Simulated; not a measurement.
Start of a relaxation of (SrTiO3)1/(KTaO3)8 cubic perovskite (001) superlattice on SrTiO3 (untilted, as the cell's symmetry holds it, where a distortion can lie lower):

```yaml
crystal:
  lattice:
    - [3.93649, 0.00000, 0.00000]
    - [0.00000, 3.93649, 0.00000]
    - [0.00000, 0.00000, 36.65135]
  atoms:
    - { symbol: Sr, position: [0.00000, 0.00000, 0.00000] }
    - { symbol: O, position: [0.50000, 0.50000, 0.00000] }
    - { symbol: Ti, position: [0.50000, 0.50000, 0.05370] }
    - { symbol: O, position: [0.50000, 0.00000, 0.05370] }
    - { symbol: O, position: [0.00000, 0.50000, 0.05370] }
    - { symbol: K, position: [0.00000, 0.00000, 0.10845] }
    - { symbol: O, position: [0.50000, 0.50000, 0.10845] }
    - { symbol: Ta, position: [0.50000, 0.50000, 0.16423] }
    - { symbol: O, position: [0.50000, 0.00000, 0.16423] }
    - { symbol: O, position: [0.00000, 0.50000, 0.16423] }
    - { symbol: K, position: [0.00000, 0.00000, 0.22002] }
    - { symbol: O, position: [0.50000, 0.50000, 0.22002] }
    - { symbol: Ta, position: [0.50000, 0.50000, 0.27581] }
    - { symbol: O, position: [0.50000, 0.00000, 0.27581] }
    - { symbol: O, position: [0.00000, 0.50000, 0.27581] }
    - { symbol: K, position: [0.00000, 0.00000, 0.33160] }
    - { symbol: O, position: [0.50000, 0.50000, 0.33160] }
    - { symbol: Ta, position: [0.50000, 0.50000, 0.38738] }
    - { symbol: O, position: [0.50000, 0.00000, 0.38738] }
    - { symbol: O, position: [0.00000, 0.50000, 0.38738] }
    - { symbol: K, position: [0.00000, 0.00000, 0.44317] }
    - { symbol: O, position: [0.50000, 0.50000, 0.44317] }
    - { symbol: Ta, position: [0.50000, 0.50000, 0.49896] }
    - { symbol: O, position: [0.50000, 0.00000, 0.49896] }
    - { symbol: O, position: [0.00000, 0.50000, 0.49896] }
    - { symbol: K, position: [0.00000, 0.00000, 0.55474] }
    - { symbol: O, position: [0.50000, 0.50000, 0.55474] }
    - { symbol: Ta, position: [0.50000, 0.50000, 0.61053] }
    - { symbol: O, position: [0.50000, 0.00000, 0.61053] }
    - { symbol: O, position: [0.00000, 0.50000, 0.61053] }
    - { symbol: K, position: [0.00000, 0.00000, 0.66632] }
    - { symbol: O, position: [0.50000, 0.50000, 0.66632] }
    - { symbol: Ta, position: [0.50000, 0.50000, 0.72211] }
    - { symbol: O, position: [0.50000, 0.00000, 0.72211] }
    - { symbol: O, position: [0.00000, 0.50000, 0.72211] }
    - { symbol: K, position: [0.00000, 0.00000, 0.77789] }
    - { symbol: O, position: [0.50000, 0.50000, 0.77789] }
    - { symbol: Ta, position: [0.50000, 0.50000, 0.83368] }
    - { symbol: O, position: [0.50000, 0.00000, 0.83368] }
    - { symbol: O, position: [0.00000, 0.50000, 0.83368] }
    - { symbol: K, position: [0.00000, 0.00000, 0.88947] }
    - { symbol: O, position: [0.50000, 0.50000, 0.88947] }
    - { symbol: Ta, position: [0.50000, 0.50000, 0.94526] }
    - { symbol: O, position: [0.50000, 0.00000, 0.94526] }
    - { symbol: O, position: [0.00000, 0.50000, 0.94526] }
```

These are PBE (plane waves to 420 eV, PAW) values and carry that method's errors. No spin–orbit coupling; the runs are not spin-polarised. Its k-point mesh 9×9×1, Fermi–Dirac width 0.05 eV.

Held fixed: cell quantities a, b, angles; free forces relaxed under 0.02 eV/Å.

Q: What does it relax into, and how much energy is released?

A: The energy falls by 1.079 eV, and the end has space group P4mm, which the start had and the run cannot lower.

```yaml
crystal:
  lattice:
    - [3.93649, 0.00000, 0.00000]
    - [0.00000, 3.93649, 0.00000]
    - [0.00000, 0.00000, 37.37420]
  atoms:
    - { symbol: Sr, position: [0.00000, 0.00000, 0.00376] }
    - { symbol: O, position: [0.50000, 0.50000, 0.00011] }
    - { symbol: Ti, position: [0.50000, 0.50000, 0.05194] }
    - { symbol: O, position: [0.50000, 0.00000, 0.05150] }
    - { symbol: O, position: [0.00000, 0.50000, 0.05150] }
    - { symbol: K, position: [0.00000, 0.00000, 0.10482] }
    - { symbol: O, position: [0.50000, 0.50000, 0.10958] }
    - { symbol: Ta, position: [0.50000, 0.50000, 0.15975] }
    - { symbol: O, position: [0.50000, 0.00000, 0.16499] }
    - { symbol: O, position: [0.00000, 0.50000, 0.16499] }
    - { symbol: K, position: [0.00000, 0.00000, 0.21740] }
    - { symbol: O, position: [0.50000, 0.50000, 0.22143] }
    - { symbol: Ta, position: [0.50000, 0.50000, 0.27157] }
    - { symbol: O, position: [0.50000, 0.00000, 0.27683] }
    - { symbol: O, position: [0.00000, 0.50000, 0.27683] }
    - { symbol: K, position: [0.00000, 0.00000, 0.32928] }
    - { symbol: O, position: [0.50000, 0.50000, 0.33329] }
    - { symbol: Ta, position: [0.50000, 0.50000, 0.38343] }
    - { symbol: O, position: [0.50000, 0.00000, 0.38869] }
    - { symbol: O, position: [0.00000, 0.50000, 0.38869] }
    - { symbol: K, position: [0.00000, 0.00000, 0.44115] }
    - { symbol: O, position: [0.50000, 0.50000, 0.44516] }
    - { symbol: Ta, position: [0.50000, 0.50000, 0.49529] }
    - { symbol: O, position: [0.50000, 0.00000, 0.50056] }
    - { symbol: O, position: [0.00000, 0.50000, 0.50056] }
    - { symbol: K, position: [0.00000, 0.00000, 0.55302] }
    - { symbol: O, position: [0.50000, 0.50000, 0.55703] }
    - { symbol: Ta, position: [0.50000, 0.50000, 0.60716] }
    - { symbol: O, position: [0.50000, 0.00000, 0.61243] }
    - { symbol: O, position: [0.00000, 0.50000, 0.61243] }
    - { symbol: K, position: [0.00000, 0.00000, 0.66489] }
    - { symbol: O, position: [0.50000, 0.50000, 0.66889] }
    - { symbol: Ta, position: [0.50000, 0.50000, 0.71903] }
    - { symbol: O, position: [0.50000, 0.00000, 0.72429] }
    - { symbol: O, position: [0.00000, 0.50000, 0.72429] }
    - { symbol: K, position: [0.00000, 0.00000, 0.77671] }
    - { symbol: O, position: [0.50000, 0.50000, 0.78076] }
    - { symbol: Ta, position: [0.50000, 0.50000, 0.83093] }
    - { symbol: O, position: [0.50000, 0.00000, 0.83614] }
    - { symbol: O, position: [0.00000, 0.50000, 0.83614] }
    - { symbol: K, position: [0.00000, 0.00000, 0.88806] }
    - { symbol: O, position: [0.50000, 0.50000, 0.89259] }
    - { symbol: Ta, position: [0.50000, 0.50000, 0.94325] }
    - { symbol: O, position: [0.50000, 0.00000, 0.94857] }
    - { symbol: O, position: [0.00000, 0.50000, 0.94857] }
```
